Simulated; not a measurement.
Start from ZnSe in the zinc blende structure (space group F-43m, No. 216; a = 5.733 Å). Axes: x, y, z lie along the cube axes.

Computed with PBE, no spin-orbit coupling, earlier PAW set.

Free-standing slabs (2 atom(s) a layer) normal to [110] with 15 Å of vacuum; in-plane cell held at bulk.

One change was made to it. Results:

```csv
quantity,base,after
band gap,1.15 eV,1.58 eV
shortest interatomic distance,2.482 Å,2.412 Å
gap character,–,direct at Γ
```

Task: Name the change that was made.
A. 6 layers
B. 1 layer
C. 7 layers
D. 3 layers
E. 5 layers

Result: C, 7 layers. For comparison, the band gap in the other runs: 3 layers gives 1.91 eV; 5 layers gives 1.72 eV; 1 layer gives 1.91 eV; 6 layers gives 1.64 eV.

Whether these cells are dynamically stable was not tested. k-point labels follow each cell's own Brillouin zone.
